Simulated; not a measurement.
Defect: Ge-vacancy pair (Ge on one host Al site, one Al site vacant) in fcc Al, neutral cell. These are PBE, PAW (plane waves to 420 eV) values and carry that method's errors.

Cell of 32 host sites held at the relaxed PBE lattice; a 4×4×4 k-point mesh shifted by half a step; Fermi-Dirac width 0.10 eV, spin-restricted; finite-size errors left in. Static, classical nuclei. Forms of the defect that were not tried may lie lower. The order of the sites in energy changes with the mesh.

Barriers: single points on a 6×6×6 k-point mesh shifted by half a step at the bands' geometries.

The step: one Al atom jumps into the vacancy from a nearby Al site (Ge-vacancy distance between ideal sites 2.86 → 4.04 Å); the atom moves 2.79 Å along (0.00, -0.49, 0.49) of the unit cell; the moving atom starts with neighbours 2 Al at 2.82, 2 Al at 2.83, Al at 2.85, Al at 2.86, 2 Al at 2.87, 3 Al at 2.88 Å and ends with 2 Al at 2.81, 2 Al at 2.83, Al at 2.84, 2 Al at 2.88, 3 Al at 2.90; Ge at 2.87 Å.

### Question
What migration barrier of this step does PBE, PAW give?

### Answer
0.64 eV forward and 0.51 eV backward. At the saddle the moving atom has neighbours 2 Al at 2.62, 2 Al at 2.64, 2 Al at 3.08, Al at 3.17; Ge at 3.10 Å. The program found a first-order saddle point.
